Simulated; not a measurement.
Start from TeO2 (space group P2_12_12_1, No. 19; a = 4.844 Å, b = 4.847 Å, c = 7.706 Å). Axes: x, y, z lie along a, b, c of the conventional cell.

Computed with an electronic-structure code, r2SCAN, PAW, cutoff 500 eV, spin-orbit coupling left out, earlier PAW set.

Modification: a pure shear with ε_xz = ε_zx = -0.0153; the atoms relax in the strained cell.

### Question
Predict the stress tensor and what it implies for the stiffness.

### Answer
Stress of the strained cell less that of the base (GPa, compression positive):
```
  -0.05    0.00    0.80
   0.00    0.02    0.00
   0.80    0.00   -0.01
```

Then −Δσ/γ with γ = 2ε = -0.0306 gives secant stiffness values (nonlinear terms included at this strain): C55 ≈ 26 GPa.

Stability against distortions was not tested.
